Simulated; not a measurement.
H on the unreconstructed (0001) surface of MoP (top plane P), one in a 2x2 cell, started at the site 'top P'

All values below come from PBE (plane waves to 420 eV, PAW).

Model: 29-atom slab, 9.6 Å thick at the start under the adsorbate (thin: gaps and levels are the slab's own), 5x5x1 mesh, Fermi-Dirac 0.1 eV, dipole correction, 12 atoms held, the rest relaxed; held to the start's symmetry, so lower structures may exist; no spin, no spin-orbit, no U, no dispersion correction.

```json
{
 "adsorption energy against ½ H2(g)": "-0.76 eV",
 "work_function_of_the_top_face": "5.34 eV",
 "change_of_the_work_function": "-0.21 eV",
 "change_of_the_top_vacuum_level_less_the_bottom_one_from_the_clean_slab": "-0.21 eV",
 "energy_released_by_relaxation": "0.071 eV",
 "height_of_the_binding_atom_over_the_top_host_atoms": "1.322 Å",
 "nearest_host_atoms_of_the_binding_atom": "P at 1.42 Å, Mo at 3.48 Å, Mo at 3.48 Å",
 "host_atoms_bonded_to_the_adsorbate_at_the_end": "P",
 "largest_move_of_a_host_atom": "0.10 Å",
 "cost": "roughly 8 core-minutes"
}
```

A negative adsorption energy means binding.
